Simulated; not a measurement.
# A computed series for CaSnF6: element substitutions

Start from CaSnF₆ (space group R-3, No. 148; a = 6.0073 Å, c = 14.7748 Å (hexagonal axes); a cell from a computed database, its experimental status unchecked).

Each row replaces one element on all its sites; cell and atoms are relaxed.

Computed with PBE/PAW, spin-orbit coupling left out.

```json
[
 {"change": "base", "band gap": "5.45 eV", "lattice parameter a": "6.007 Å", "width of the top valence band": "0.16 eV", "electron mass": "0.78 mₑ (at Γ)"},
 {"change": "F → I", "band gap": "0.54 eV", "lattice parameter a": "7.553 Å", "width of the top valence band": "0.32 eV", "electron mass": "0.32 mₑ along c, 0.37 mₑ across (at Γ)"},
 {"change": "F → Cl", "band gap": "2.62 eV", "lattice parameter a": "6.587 Å", "width of the top valence band": "0.11 eV", "electron mass": "0.88 mₑ along c, 1.0 mₑ across (at Γ)"},
 {"change": "F → Br", "band gap": "1.52 eV", "lattice parameter a": "6.970 Å", "width of the top valence band": "0.19 eV", "electron mass": "0.61 mₑ (at Γ)"}
]
```

With I present, leaving out spin-orbit coupling can change the band edges. Masses are band curvatures over ±0.01 Å⁻¹ around the edge. Stability against distortions was not tested. As relaxed here, CaSnI6, CaSnCl6 and CaSnBr6 are hypothetical phases, not in the database extracts checked.
